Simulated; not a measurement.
A 53-atom cell of Mo vacancy + Al on the Mo site in bcc Mo, charge 0, off equilibrium (a step of a relaxation). Method: PBE, PAW (plane waves to 420 eV). 4×4×4 shifted k-points, no spin polarisation. The relaxation began from host sites. No random moves were made, so the site's symmetry is held.

```
53
Lattice="9.482 0.000 0.000 0.000 9.482 0.000 0.000 0.000 9.482" Properties=species:S:1:pos:R:3 pbc="T T T"
Al     1.507     1.507     1.507
Mo    -0.079    -0.079     3.204
Mo     1.563     1.563     4.646
Mo     0.011     0.011     6.389
Mo     1.535     1.535     8.023
Mo    -0.079     3.204    -0.079
Mo     1.563     4.646     1.563
Mo    -0.041     3.181     3.181
Mo     1.542     4.756     4.756
Mo     0.018     3.123     6.342
Mo     1.564     4.761     7.906
Mo     0.011     6.389     0.011
Mo     1.535     8.023     1.535
Mo     0.018     6.342     3.123
Mo     1.564     7.906     4.761
Mo     0.008     6.345     6.345
Mo     1.533     7.934     7.934
Mo     3.204    -0.079    -0.079
Mo     4.646     1.563     1.563
Mo     3.181    -0.041     3.181
Mo     4.756     1.542     4.756
Mo     3.123     0.018     6.342
Mo     4.761     1.564     7.906
Mo     3.181     3.181    -0.041
Mo     4.756     4.756     1.542
Mo     3.211     3.211     3.211
Mo     4.746     4.746     4.746
Mo     3.123     3.123     6.358
Mo     4.749     4.749     7.920
Mo     3.123     6.342     0.018
Mo     4.761     7.906     1.564
Mo     3.123     6.358     3.123
Mo     4.749     7.920     4.749
Mo     3.140     6.342     6.342
Mo     4.745     7.899     7.899
Mo     6.389     0.011     0.011
Mo     8.023     1.535     1.535
Mo     6.342     0.018     3.123
Mo     7.906     1.564     4.761
Mo     6.345     0.008     6.345
Mo     7.934     1.533     7.934
Mo     6.342     3.123     0.018
Mo     7.906     4.761     1.564
Mo     6.358     3.123     3.123
Mo     7.920     4.749     4.749
Mo     6.342     3.140     6.342
Mo     7.899     4.745     7.899
Mo     6.345     6.345     0.008
Mo     7.934     7.934     1.533
Mo     6.342     6.342     3.140
Mo     7.899     7.899     4.745
Mo     6.347     6.347     6.347
Mo     7.928     7.928     7.928
```

Q: Which atoms (counted from 1) feel the largest forces, and how much energy is released from this step to the end of the relaxation?

A: 
| atom | Fx | Fy | Fz | size (eV/Å) |
|---|---|---|---|---|
| Mo2 | 0.93 | 0.93 | -0.31 | 1.36 |
| Mo6 | 0.93 | -0.31 | 0.93 | 1.36 |
| Mo18 | -0.31 | 0.93 | 0.93 | 1.36 |
| Mo5 | 0.35 | 0.35 | -0.95 | 1.07 |
| Mo13 | 0.35 | -0.95 | 0.35 | 1.07 |
| Mo37 | -0.95 | 0.35 | 0.35 | 1.07 |
From this step to the end, the energy falls by 0.74 eV. The step overshot and lies above the start: from the host sites, the whole relaxation releases only 0.18 eV.
